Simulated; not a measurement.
A self-consistent single point of a (001) slab of Co (cut from a parent of space group no. 194; 4 atoms in the cell) with the unnamed code.

Level of theory: PBEsol, PAW files made with PBE (plane waves; the unnamed code).

```yaml
crystal:
  lattice:
    - [2.47056, 0.00000, 0.00000]
    - [-1.23528, 2.13957, 0.00000]
    - [0.00000, 0.00000, 16.06610]
  atoms:
    - { symbol: Co, position: [0.98224, 0.96580, 0.68718], spin: 3.0 }
    - { symbol: Co, position: [0.02170, 0.02612, 0.43155], spin: 3.0 }
    - { symbol: Co, position: [0.29673, 0.62011, 0.31526], spin: 3.0 }
    - { symbol: Co, position: [0.69932, 0.38798, 0.56601], spin: 3.0 }
```
(The spins are starting values, not results.)

Reference input (self-consistent single point, DFT, PBEsol, plane waves, PAW files made with PBE): basis.ecutwfc = 420 eV; kpoints.mp_grid.grid = 14 14 1; hamiltonian.xc = pbesol; hamiltonian.pseudopotentials = {kind: paw} (the program's default PAW files); magnetization.spin_polarized = true; scf.occupations.method = cold; scf.occupations.width = 0.1 eV. This run's input differs from it in these lines:

Unnamed-code input:
```diff
@@ -14,3 +14,3 @@
 kpoints:
-  mp_grid: { grid: [14, 14, 1] }
+  mp_grid: { grid: [20, 20, 1] }
 hamiltonian:
```

Log, with long lists cut:

```
SCF iter   1: F=—  HF=-20369.541872 eV  |F-HF|=—  |Δ(HF+E_count)|=         —  Δρ=1.15e-1 (↑1.15e-1 ↓6.47e-2)  dr2=6.36e0  dr2_m=5.85e0  M=7.327 μB ∫|m|=7.596 μB  β_m=0.30  ethr=3.10e-3  ⟨swp⟩=10.4  Hψ=99419  notcnv=0  defer=296
Mixer restart at iter 1: flushing history
all-band conjugate gradients solve this SCF's bands
preconditioner: auto → LDOS
spin=Collinear: LDOS preconditioning applied to the charge; magnetization (m = ρ↑ − ρ↓) channel mixes plain (no charge-response kernel on spin).
   [... lines left out ...]
SCF iter  16: F=—  HF=-20370.189864 eV  |F-HF|=—  |Δ(HF+E_count)|=   1.17e-7  S|Δr|=    0.00e0  Δρ=1.05e-5 (↑5.86e-6 ↓1.05e-5)  dr2=2.24e-7  dr2_m=8.91e-9  M=6.728 μB ∫|m|=7.295 μB  β_m=0.53  ethr=1.47e-10  ⟨swp⟩=14.8  Hψ=104531  notcnv=0
SCF iter  17: F=-20370.189864 eV  HF=-20370.189864 eV  |F-HF|=2.56e-8  |Δ(HF+E_count)|=   1.82e-8  S|Δr|=    0.00e0  Δρ=3.47e-6 (↑2.39e-6 ↓3.47e-6)  dr2=5.72e-9  dr2_m=5.56e-9  M=6.728 μB ∫|m|=7.295 μB  ethr=1.47e-10  ⟨swp⟩=6.2  Hψ=77889  notcnv=0
SCF 1 converged in 17 iterations: F = -20370.189864 eV  dr2 = 5.72e-9
Stability not checked (fill_not_monotonic)
Magnetization: 6.7279 μB (37.3639 up, 30.6361 down)
Absolute magnetization: 7.3025 μB (∫|ρ↑−ρ↓|, with the PAW one-centre terms)
Spin contamination: 0.1227 ħ² per cell (⟨S²⟩ above its minimum at these occupations)
Per-site moments (μB) at R_I (Å): [(1.7597054586759906, 0.9513349113834373), (1.7081366879319013, 0.9323433461191157), (1.749382937228318, 0.9323433461191157), (1.7183523263435028, 0.9513349113834373)]
Free energy (F): -20370.189864 eV
Internal energy: -20370.187485 eV  (E = F + TS)
E sigma→0 (E₀):  -20370.189071 eV
   [... lines left out ...]
Fermi energy:    7.128443 eV
   [... lines left out ...]
  atom   4  Co    -0.02045065    -0.44025008    -0.28819029
--- Stress (GPa, compression-positive) ---
       -5.942562      -0.204154      -0.269565
       -0.204154      -4.057554      -0.245581
       -0.269563      -0.245579      -1.356730
  P = ⅓ Tr σ = -3.7856 GPa (-37.856 kbar)
  The stress holds the Pulay correction. Without it, at fixed plane waves, as pw.x and ABINIT print it: P = -3.8636 GPa
```

The run converged in 17 iterations. 

The starting cell comes from a database of computed structures (which also holds hypothetical and non-ambient phases and stackings), without a prior relaxation at this level. The slab is cut from that crystal, and its faces are unrelaxed. Its four layers are stacked ABAC, not ABAB as in ordinary hcp cobalt. The stress and pressure are averaged over the whole cell, vacuum included. Its atoms were displaced at random. The magnetic order is the one reached from the typed start; others were not searched systematically. Forces in this geometry exceed 1 eV/Å.

These are the values that this program gave, and no reference: magnetic slabs can end in a higher state.

Cost on one core of a shared machine: roughly 2 min.
